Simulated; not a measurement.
SiSe2 (Ibam, No. 72, 6 atoms in the cell; start mp-1179443)

Level of theory: r²SCAN (PAW).

Run with plane-wave cutoff 560 eV, 8×8×8 k mesh, Fermi–Dirac smearing 0.01 eV, scalar-relativistic PAW data made under PBE.

Cell (relaxed at this level):

```
Se2Si
1.0
   -3.12319     4.99202     2.93927
    3.12319    -4.99202     2.93927
    3.12319     4.99202    -2.93927
Si Se
2 4
Direct
  0.75000   0.75000   0.00000
  0.25000   0.25000   0.00000
  0.37928   0.70273   0.08201
  0.62072   0.29727   0.91799
  0.12072   0.20273   0.32344
  0.87928   0.79727   0.67656
```

```
Property                              Result
---------------  ---------------------------
band gap         2.32 eV (on the SCF k mesh)
direct gap at Γ                      3.94 eV
```

Note: the relaxation could not lower the start's symmetry, so the cell can be a saddle point above a distorted one.

Spin–orbit coupling is not included.

Static lattice: no zero-point or thermal effects.

A start named mp-… is a Materials Project structure, which need not be a measured phase.
